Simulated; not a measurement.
A periodic model of amorphous silicon oxynitride (Si₃₀O₁₂N₃₂):

```
CELL_PARAMETERS angstrom
      9.46799     0.00000     0.00000
      0.00000     9.46799     0.00000
      0.00000     0.00000     9.46799
ATOMIC_POSITIONS crystal
  Si 0.40056 0.62662 0.15019
  Si 0.93211 0.64028 0.79879
  Si 0.15071 0.18330 0.09447
  Si 0.23882 0.11284 0.32478
  Si 0.91492 0.80402 0.00192
  Si 0.58921 0.37856 0.47065
  Si 0.46122 0.69373 0.54214
  Si 0.15740 0.56811 0.55740
  Si 0.97390 0.94583 0.28449
  Si 0.49078 0.95363 0.34217
  Si 0.21971 0.74891 0.99308
  Si 0.74458 0.56815 0.07006
  Si 0.43531 0.33323 0.18932
  Si 0.98509 0.07546 0.81429
  Si 0.63984 0.28158 0.98074
  Si 0.16904 0.42140 0.28525
  Si 0.72415 0.90171 0.79871
  Si 0.51800 0.14056 0.75654
  Si 0.00294 0.84461 0.60463
  Si 0.44593 0.77048 0.86638
  Si 0.95704 0.66134 0.30449
  Si 0.64700 0.67031 0.34622
  Si 0.23081 0.80568 0.36518
  Si 0.89576 0.37383 0.15770
  Si 0.54754 0.00041 0.02947
  Si 0.78207 0.32855 0.70817
  Si 0.28126 0.05234 0.84253
  Si 0.72241 0.13217 0.26252
  Si 0.77399 0.62841 0.58443
  Si 0.28841 0.29084 0.59564
  O  0.20944 0.26021 0.42305
  O  0.57266 0.34393 0.30074
  O  0.48951 0.71570 0.70840
  O  0.44992 0.32395 0.54294
  O  0.49317 0.92228 0.17204
  O  0.90678 0.22445 0.76455
  O  0.73077 0.30969 0.53923
  O  0.81898 0.00325 0.32623
  O  0.63457 0.01875 0.69843
  O  0.83666 0.26040 0.27373
  O  0.58424 0.09498 0.36748
  O  0.49780 0.36654 0.03461
  N  0.05690 0.99466 0.67476
  N  0.29148 0.68527 0.49217
  N  0.13115 0.12225 0.92602
  N  0.33554 0.47534 0.23623
  N  0.81602 0.78655 0.68069
  N  0.20279 0.42909 0.65186
  N  0.59332 0.62578 0.17812
  N  0.09294 0.06689 0.22805
  N  0.59556 0.56285 0.50294
  N  0.83068 0.50508 0.70608
  N  0.04562 0.67455 0.64990
  N  0.07882 0.53941 0.38424
  N  0.29293 0.87258 0.87584
  N  0.31990 0.19198 0.18043
  N  0.34110 0.14134 0.68871
  N  0.05189 0.83953 0.41617
  N  0.87725 0.54559 0.19222
  N  0.25736 0.74759 0.18821
  N  0.05506 0.70778 0.93277
  N  0.31829 0.96958 0.39563
  N  0.66481 0.12873 0.08716
  N  0.44363 0.10004 0.92030
  N  0.07711 0.34421 0.14464
  N  0.86758 0.96064 0.90592
  N  0.59400 0.85987 0.92150
  N  0.79931 0.67542 0.93776
  N  0.94427 0.80680 0.17832
  N  0.81334 0.67512 0.41494
  N  0.37203 0.64105 0.97193
  N  0.62965 0.27903 0.79900
  N  0.77589 0.39078 0.01948
  N  0.54453 0.80205 0.41975
```

Methods: PBE, scalar-relativistic without spin-orbit coupling; HSE06, scalar-relativistic without spin-orbit coupling. Neutral PBE cell, which sets geometry, pressure and energy: sampling: a 2×2×2 Γ-centred mesh; Fermi-Dirac width 0.02 eV; no spin polarisation. Exact exchange is cut at the faces of this 9 Å cell, which leaves hybrid gaps a finite-size error.

It comes from a melt-quench run on a machine-learned potential (CHGNet), relaxed afterwards by DFT. O and N atoms were pushed apart during the dynamics, to hinder bonds among them. It is a model cell: composition and starting density were chosen by hand, and all elements were melted together. No dispersion term was used. Cooling ran many orders faster than in experiment, which tends to leave more defects and strain. A cell of this size samples the disorder only roughly. The volume was held where the preparation left it.

Give the pressure and the spacing of the highest filled and lowest empty levels.


| Item | Value |
|---|---|
| Pressure on a 2×2×2 Γ-centred mesh | 3.75 GPa |
| Largest force and stress component on that mesh (the relaxation ran on the zone centre alone) | 0.07 eV/Å and 5.9 GPa |
| Level gap on a 2×2×2 Γ-centred mesh (PBE) | 2.83 eV |
| Level gap at the zone centre (PBE) | 2.82 eV |
| Level gap at the zone centre (HSE06) | 4.23 eV |
| Distance between the nearest levels spread over more than a fifth of the atoms or a third of the atoms of their main element (six at least) (PBE, zone centre) | 3.65 eV |

At PBE and the zone centre, how localised are the states just below and above the Fermi level (participation number: the atoms over which a state spreads)?

The highest filled state is spread over 7.1 atoms' worth, largest on N68, with weights by element (charge in smoothed Voronoi cells) N 0.89, Si 0.10, O 0.02. The lowest empty state is spread over 41.9 atoms' worth, largest on Si2, with weights by element (charge in smoothed Voronoi cells) Si 0.47, N 0.43, O 0.10.

At PBE the levels at the filled edge of the gap are localised (band-tail or defect states), and the nearest spread-out levels lie 3.7 eV apart at the zone centre.

Neighbours within Si-Si 2.60 Å, Si-O 2.20 Å, Si-N 2.28 Å, O-O 1.58 Å, O-N 1.64 Å, N-N 1.70 Å count as bonded. Two cations that share two anions don't count as bonded, nor two that share one unless they lie closer than Si-Si 2.38 Å.

Added carriers, by PBE, scalar-relativistic without spin-orbit coupling run with an electronic-structure code on the zone centre alone. Charged cells keep the cell fixed and stand in a uniform background, with no image correction, at a width of 0.01 eV; where the count is odd the moment is locked at 1 μB, unless the neutral cell bore moments. Each starts from the undistorted neutral geometry alone. PBE's self-interaction favours spread-out carriers, so it can miss traps that a hybrid finds.

What happens at PBE when the cell takes an extra electron and the atoms relax?

Relaxation lowers the charged cell by 1.59 eV. The largest moves are Si2 0.73 Å, Si29 0.70 Å, N51 0.43 Å, N47 0.41 Å. The level that holds the added charge spreads over 4.1 atoms' worth, most on Si2 (weight 0.47): a localised (trapped) carrier, which neighbours of that atom can share. Bonds broken: Si2-N47, Si21-N58, Si29-N51. Bonds formed: Si27-N43, Si29-N53. Made neutral again at that geometry, the cell lies +0.77 eV from the neutral start (a closed shell was imposed there, with levels 0.55 eV apart, so this is an upper bound).

What happens at PBE when the cell takes a hole and the atoms relax?

Relaxation lowers the charged cell by 0.23 eV. The largest moves are Si5 0.09 Å, N68 0.08 Å, N64 0.07 Å, N67 0.07 Å. The level that was emptied spreads over 6.1 atoms' worth, most on N68 (weight 0.32): a partly localised carrier. No bond crosses its cut-off with a change of over 0.15 Å. Made neutral again at that geometry, the cell lies +0.38 eV from the neutral start.

A PBE run started with 1 μB on atoms that lack a bond or may hold spare charge lost its moments; other starts weren't tried.
